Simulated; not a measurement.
For cubic perovskite BaLiF₃, PBEsol+SOC (PAW) gives:

```
Property                          Result
------------------------------  --------
equilibrium lattice constant a   3.959 Å
bulk modulus B0                 78.2 GPa
band gap                         6.57 eV
```

Problem. What does HSE06 (plane waves, PAW) give for the same quantities?

Solution. 
- lattice constant a: 3.997 Å (rises by 1.0 %)
- bulk modulus: 73.7 GPa (decreases by 5.8 %)
- band gap: 8.73 eV (goes up by 2.16 eV)

Changes are worked out from the printed values.

Unless a cell is named, each level is at its own relaxed cell (PBEsol+SOC 12.41, HSE06 12.77 Å³/atom).

Spin–orbit coupling is included only where a level's name says +SOC; with heavier elements it mostly lowers gaps and can invert bands. Density-functional gaps are differences of (generalised) Kohn–Sham levels.

Caveats: the relaxation could not lower the start's symmetry, so the cell can be a saddle point above a distorted one (PBEsol+SOC, HSE06). The program's density-functional and Hartree–Fock values are scalar-relativistic unless marked +SOC, with PAW data made under PBE.
